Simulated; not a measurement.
**Response to strain in BN**

Consider BN in the wurtzite structure (space group P6_3mc, No. 186; a = 2.541 Å, c = 4.203 Å). Axes: x lies along a and z along c of the hexagonal cell.

Strains are applied to the cell and any free atomic positions relax.

Computed with an electronic-structure code, PBEsol, PAW, cutoff 420 eV, no spin-orbit coupling.

Notes on the quantities. energy relative to the base: free energy F.

```csv
uniaxial strain ε_xx (%),energy relative to the base (meV/atom)
0,0.0
0.6,0.6
1.2,2.5
1.8,5.4
2.4,?
3,14.7
```

Task: Fit ΔE = Aε² + Bε³ (ε in %) to the rows shown and predict the withheld row.

Result: Least squares on the printed values gives A = 1.74 and B = -0.036 meV/atom (largest residual 0.1 meV/atom); this predicts 9.5 meV/atom, and the run gives 9.5 meV/atom, in agreement.

No phonon test of stability was made.
